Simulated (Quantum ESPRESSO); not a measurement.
Quick settings and what they miss: the (001) slab of BAs (cut from a parent of space group no. 216; 8 atoms in the cell)

Self-consistent single point.

```xyz
8
Lattice="3.3259 0.0000 0.0000 -3.3259 3.3259 0.0000 0.0000 0.0000 22.4337" Properties=species:S:1:pos:R:3 pbc="T T T"
As     0.0000     0.0000    10.6145
As     1.6630     1.6630     8.2048
As     0.0000     0.0000    15.4337
As     1.6630     1.6630    13.0241
B      0.0000     1.6630     9.4097
B      1.6630     0.0000     7.0000
B      0.0000     1.6630    14.2289
B      1.6630     0.0000    11.8193
```

Level of theory: LDA (PZ), GBRV 1.5 ultrasoft (LDA) pseudopotentials (plane waves; Quantum ESPRESSO).

Base settings: ecutwfc = 40 Ry; ecutrho = 200 Ry; occupations = smearing; smearing = marzari-vanderbilt; degauss = 0.0036749 Ry; potentials = {As: as_lda_v1.uspp.F.UPF, B: b_lda_v1.4.uspp.F.UPF}; K_POINTS = automatic 7 7 1 0 0 0; tefield = true; dipfield = true; edir = 3; emaxpos = 0.97; eopreg = 0.05.

Tight run (finer mesh or higher cutoff; not a proven limit): ecutwfc: 40 Ry → 56 Ry; ecutrho: 200 Ry → 280 Ry; conv_thr: 1e-09 Ry → 7.3e-11 Ry; K_POINTS: automatic 7 7 1 0 0 0 → automatic 10 10 1 0 0 0. It gave Fermi level (on the code's own zero) 0.08 eV; largest force (vector length) 1.549 eV/Å.

Quick runs, as changes from the base:
- A: the base itself
- B: ecutwfc: 40 Ry → 30 Ry; ecutrho: 200 Ry → 240 Ry; conv_thr: 1e-09 Ry → 7.3e-05 Ry; pseudopotentials: {As: as_lda_v1.uspp.F.UPF, B: b_lda_v1.4.uspp.F.UPF} → {As: As.pbe-n-rrkjus_psl.0.2.UPF, B: B_pbe_v1.01.uspp.F.UPF}; K_POINTS: automatic 7 7 1 0 0 0 → automatic 3 3 1 0 0 0; input_dft: default → pbesol [PBEsol]
- C: ecutwfc: 40 Ry → 30 Ry; ecutrho: 200 Ry → 240 Ry; pseudopotentials: {As: as_lda_v1.uspp.F.UPF, B: b_lda_v1.4.uspp.F.UPF} → {As: As.pbe-n-rrkjus_psl.0.2.UPF, B: B_pbe_v1.01.uspp.F.UPF}; K_POINTS: automatic 7 7 1 0 0 0 → automatic 1 1 1 0 0 0; input_dft: default → pbesol [PBEsol]
- D: ecutwfc: 40 Ry → 32 Ry; ecutrho: 200 Ry → 160 Ry; degauss: 0.0036749 Ry → 0.019992 Ry; K_POINTS: automatic 7 7 1 0 0 0 → automatic 6 6 1 0 0 0
- E: ecutwfc: 40 Ry → 20 Ry; ecutrho: 200 Ry → 100 Ry; smearing: marzari-vanderbilt → gaussian; degauss: 0.0036749 Ry → 0.036749 Ry; K_POINTS: automatic 7 7 1 0 0 0 → automatic 8 8 1 0 0 0
- F: ecutwfc: 40 Ry → 24 Ry; ecutrho: 200 Ry → 120 Ry; K_POINTS: automatic 7 7 1 0 0 0 → automatic 6 6 1 0 0 0

Energies are extrapolated to zero smearing width, which holds to low order in the width alone (under cold and Methfessel-Paxton smearing the free energy itself is taken).

Dashes: energy of B, C, another energy zero; time of B, under 30 s.

† marks runs with another functional, U, potentials or spin treatment: their distance from the tight run is not a convergence error alone.

The count of work is k-points × plane waves × bands × iterations; it is no time. Core times come from one kind of shared machine and are given to one figure; runs under 30 s give none.

The starting cell comes from a database of computed structures (which also holds hypothetical and non-ambient phases and stackings), without a prior relaxation at this level. The slab is cut from that crystal, and its faces are unrelaxed. Its lattice was rescaled in the plane by a random factor within 2.5 % of one. Spin polarisation is off, though cut faces can carry moments; the slab shows no gap. In the base run, forces exceed 1 eV/Å.

| run | energy less tight (meV/atom) | largest miss in a force vector (eV/Å) | count of work / tight | core time / tight (rough) |
|---|---|---|---|---|
| A | 9.1 | 0.088 | 0.32 | 0.3 |
| B† | – | 0.464 | 0.021 | – |
| C† | – | 1.540 | 0.014 | 0.05 |
| D | 10.6 | 0.089 | 0.14 | 0.1 |
| E | 151.0 | 0.180 | 0.11 | 0.09 |
| F | 57.4 | 0.051 | 0.091 | 0.08 |

Among the runs at the tight run's level, the energy misses run from 9.1 to 151.0 meV/atom.
